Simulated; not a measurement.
The program is run on BeF2 (P3_121, 9 atoms in the cell), and the run fails. The aim is a self-consistent single point with DFT, LDA (PW92), plane waves, default PAW files made with PBE.

Cell that was meant: a = 4.6880 Å, b = 4.6880 Å, c = 5.1850 Å, α = 90.00°, β = 90.00°, γ = 120.00°.

Part of the input:

Input:
```yaml
kpoints:
  mp_grid:
    grid: [6, 6, 5]
hamiltonain:
  xc: lda
  pseudopotentials:
    kind: paw
```

Output (repeated stretches shortened):

```
Error: YAML parse error: error: line 20 column 1: unknown field `hamiltonain`, expected one of crystal, accuracy, basis, kpoints, hamiltonian, magnetization, projection, total_charge, correlation, batch, efield, external_charges, scf, relax, neb, saddle, md, ramp, phonons, dielectric, real_time, elastic, magnetic_configurations, gw, evaluate, workflow, output, checkpoint, execution
  --> <input>:20:1
   |
18 |   mp_grid:
19 |     grid: [6, 6, 5]
20 | hamiltonain:
   | ^ unknown field `hamiltonain`, expected one of crystal, accuracy, basis, kpoints, hamiltonian, magnetization, projection, total_charge, correlation, [...]
21 |   xc: lda
22 |   pseudopotentials:
   |
```

Task: Read the log: what does the program object to, and what is the fix?

Result: The program does not know the word hamiltonain. To fix it, write hamiltonian. The program stopped before any SCF iteration.

An input that runs soundly differs in these lines (not the only fix; some lines may just follow from the change or write a value another way):
```diff
-hamiltonain:
+hamiltonian:
```

With that input, the run converged in 6 iterations: free energy E − TS (on the zero of these files) -5040.0476 eV; top of the valence band (on the code's own zero) -1.78 eV; gap on the k-point mesh 8.25 eV; pressure -0.16 GPa; largest force (vector length) 0.134 eV/Å (DFT, LDA (PW92), plane waves, default PAW files made with PBE).

On the sound input: the starting cell comes from a database of published, mostly measured structures (it also holds non-ambient and calculated ones), without a prior relaxation at this level. The program's pressure includes its estimate of the finite-basis (Pulay) stress. Without the estimate this run gives -1.14 GPa.
